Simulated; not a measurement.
Start from Mo in the bcc (W type) structure (space group Im-3m, No. 229; a = 3.112 Å; relaxed with 0.1 eV smearing). Axes: x, y, z lie along the cube axes.

Method: plane-wave PAW DFT at the LDA level (unnamed code 420 eV), scalar-relativistic without spin-orbit coupling.

Strains are applied to the cell and any free atomic positions relax.

One change was made to it. Results:

The energy stays essentially unchanged; the shortest interatomic distance falls by 0.0052 Å (2.695 Å → 2.689 Å).

Task: Which of these changes matches the shifts?
A) tensor shear ε_xy = +1.14 %
B) tensor shear ε_xy = +0.86 %
C) tensor shear ε_xy = +0.29 %

Result: C, tensor shear ε_xy = +0.29 %. For comparison, the energy relative to the base in the other runs: tensor shear ε_xy = +1.14 % gives +2.6 meV/atom; tensor shear ε_xy = +0.86 % gives +1.5 meV/atom.

No phonon test of stability was made. The final runs are not spin-polarised.
